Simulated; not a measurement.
Element substitutions in CuCl

The parent structure is CuCl in the zinc blende structure (space group F-43m, No. 216; a = 5.424 Å).

Each row replaces one element on all its sites; cell and atoms are relaxed.

All numbers come from PBE (PAW, no spin-orbit coupling).

```csv
case,shortest interatomic distance,density
base,234.9 pm,4.12 g/cm³
Cu → Fe,231.5 pm,3.97 g/cm³
Cu → Zn,267.1 pm,2.86 g/cm³
Cu → Ir,236.1 pm,9.33 g/cm³
```

No phonon test of stability was made. As relaxed here, FeCl, ZnCl and IrCl are hypothetical phases, not in the database extracts checked. No Hubbard U is applied and the magnetic state is the run's own (FeCl ferromagnetic); other magnetic orders, which need larger cells, were not tried and can change the gap. Spin-polarised in the final run: FeCl; the other runs are not. An odd electron count without spin: ZnCl. IrCl has a high density of states at the Fermi level and may be magnetic at this level.
